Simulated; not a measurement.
Starting geometry of a relaxation of a model of amorphous In9Ga9Zn9O33N2, as a machine-learned potential (CHGNet) left it. It is a model cell: composition and starting density were chosen by hand, and all elements were melted together. Its two N atoms are bonded to each other, so they are no separate nitride ions, and each counts the other in its coordination.

```
CELL_PARAMETERS angstrom
      9.19959     0.00000     0.00000
      0.00000     9.19959     0.00000
      0.00000     0.00000     9.19959
ATOMIC_POSITIONS crystal
  In 0.89168 0.95591 0.67382
  In 0.35577 0.65934 0.96935
  In 0.65896 0.85663 0.13318
  In 0.34484 0.06585 0.25513
  In 0.83753 0.21969 0.17677
  In 0.21780 0.18556 0.60497
  In 0.04194 0.52023 0.69856
  In 0.67228 0.40579 0.86999
  In 0.22121 0.82984 0.62333
  Ga 0.95041 0.22680 0.88652
  Ga 0.02396 0.50997 0.05427
  Ga 0.16209 0.38775 0.34461
  Ga 0.37264 0.49515 0.61531
  Ga 0.86833 0.28327 0.52329
  Ga 0.03896 0.90868 0.03712
  Ga 0.86072 0.63931 0.35596
  Ga 0.35770 0.99428 0.91780
  Ga 0.98729 0.97643 0.35523
  Zn 0.55854 0.80072 0.74216
  Zn 0.49207 0.71249 0.38489
  Zn 0.67693 0.52289 0.57976
  Zn 0.55313 0.48723 0.18720
  Zn 0.54330 0.15564 0.68613
  Zn 0.84991 0.69776 0.86693
  Zn 0.19118 0.73708 0.28814
  Zn 0.64723 0.97845 0.43916
  Zn 0.30219 0.33291 0.94109
  O  0.00759 0.75114 0.71185
  O  0.19168 0.49440 0.52346
  O  0.35162 0.02237 0.71363
  O  0.01201 0.27412 0.68888
  O  0.14343 0.96406 0.21457
  O  0.50212 0.51520 0.46397
  O  0.87879 0.50558 0.52058
  O  0.65032 0.96825 0.65464
  O  0.52342 0.87681 0.94089
  O  0.38106 0.31754 0.71675
  O  0.29971 0.24211 0.39284
  O  0.17085 0.53738 0.21032
  O  0.87094 0.98544 0.17091
  O  0.69604 0.30539 0.64729
  O  0.03529 0.29208 0.05961
  O  0.22318 0.84825 0.95397
  O  0.00486 0.77163 0.39022
  O  0.95762 0.72101 0.04509
  O  0.33168 0.84199 0.41799
  O  0.18307 0.50987 0.90208
  O  0.83574 0.07602 0.46928
  O  0.34361 0.15138 0.03615
  O  0.09060 0.00375 0.54435
  O  0.99649 0.27287 0.36036
  O  0.48063 0.45313 0.98800
  O  0.47945 0.68979 0.16801
  O  0.75429 0.20808 0.95112
  O  0.67489 0.62492 0.76980
  O  0.37302 0.67541 0.71906
  O  0.89696 0.47336 0.87861
  O  0.99241 0.02570 0.87205
  O  0.56632 0.03014 0.25318
  O  0.69991 0.77180 0.36558
  N  0.82969 0.51802 0.19252
  N  0.73354 0.41661 0.25115
```

Computed with PBE, scalar-relativistic without spin-orbit coupling (plane waves to 420 eV, PAW). Sampling: the zone centre alone; Fermi-Dirac width 0.02 eV; no spin polarisation. The cell is held.

Bonds are counted up to In-In 3.12 Å, In-Ga 2.90 Å, In-Zn 2.90 Å, In-O 2.60 Å, In-N 2.56 Å, Ga-Ga 2.68 Å, Ga-Zn 2.68 Å, Ga-O 2.56 Å, Ga-N 2.32 Å, Zn-Zn 2.68 Å, Zn-O 2.30 Å, Zn-N 2.32 Å, O-O 1.58 Å, O-N 1.64 Å, N-N 1.70 Å. Two cations that share two anions don't count as bonded, nor two that share one unless they lie closer than In-In 3.04 Å, In-Ga 2.82 Å, In-Zn 2.82 Å, Ga-Ga 2.61 Å, Ga-Zn 2.61 Å, Zn-Zn 2.61 Å.

**Question.** What does the relaxation do?

**Answer.** The energy falls by 22 meV/atom in 18 steps, and the largest force component goes from 1.95 to 0.010 eV/Å. Self-consistency was reached. Stress components of up to 3.3 GPa stay. Mean coordination at one set of cut-offs (metal atoms count anions alone where O, N, F or Cl are present): In 5.22 to 5.22, Ga 4.67 to 4.67, Zn 3.89 to 3.78, O 3.64 to 3.58, N 3.00 to 3.50.

**Question.** Which 6 atoms move most, and how (Å, apart from the cell's own change and a common shift)?

**Answer.** 
```json
[
 {"atom": "In5", "dx": "-0.78", "dy": "-0.25", "dz": "-0.36"},
 {"atom": "Ga14", "dx": "-0.27", "dy": "0.20", "dz": "-0.63"},
 {"atom": "O45", "dx": "-0.59", "dy": "0.34", "dz": "0.04"},
 {"atom": "O54", "dx": "-0.30", "dy": "-0.06", "dz": "-0.45"},
 {"atom": "Zn23", "dx": "0.49", "dy": "-0.06", "dz": "0.20"},
 {"atom": "O42", "dx": "-0.45", "dy": "-0.29", "dz": "0.02"}
]
```
